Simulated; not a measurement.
Be_Si (4H silicon carbide host)

Level of theory: PBE, PAW (plane waves to 420 eV). The supercell holds 96 host sites (3×2×1 repeats of an orthorhombic cell, not of the hexagonal primitive one), with a 2×2×2 shifted k-point sampling for the final energies. Site at the start: the Si(h) site. Energies of charged states are corrected for periodic images (point charge plus alignment at distant sites). Dielectric constants: PBE linear response of the host. Host gap at this level: 2.23 eV. These values are not converged in cell size to better than tenths of an eV. Levels are measured in PBE's own, too narrow, gap. Spin–orbit coupling is left out. Each state is the lowest found from its start.

Formation energies E_f are given with the Fermi level at the valence-band maximum. Chemical conditions: C-rich (Δμ(Si) = -0.41 eV, Δμ(Be) = -0.35 eV, bounded by Be2C (Fm-3m); only phases computed here count, gases as isolated molecules at 0 K); Si-rich (Δμ(Si) = 0.00 eV, Δμ(Be) = -0.15 eV, bounded by Be2C (Fm-3m); only phases computed here count, gases as isolated molecules at 0 K). Reference phases: Be: hcp Be, Si: silicon.

```tsv
charge	moment (μB)	largest move off a lattice site (Å)	image correction with alignment (eV)	E_f, C-rich (eV)	E_f, Si-rich (eV)
+1*	1.0	0.09	–	–	–
0†	not spin-polarised	0.12	0.00	3.60	3.80
−1	1.0	0.06	0.32	3.83	4.03
−2	not spin-polarised	0.05	0.94	4.49	4.69
```

* At this level the carrier isn't localised at the defect: at charge +1 holes occupy the valence band. Such a state is shallow or no state of the defect, and this cell gives it no level.

† Not settled in this cell, so no level is given: charge 0: a level filled in part, carriers not clearly localised. Charge 0 was run only without spin polarisation; a triplet wasn't tried and could lie lower.

No other site or start that was run ended lower by more than 0.1 eV.

Transition levels above the valence-band maximum: ε(−1/−2) = 0.66 eV. With a charge missing or unsettled, these needn't be thermodynamic levels.

Flagged in the runs: a host whose relaxation on this sampling wasn't shown to rest.
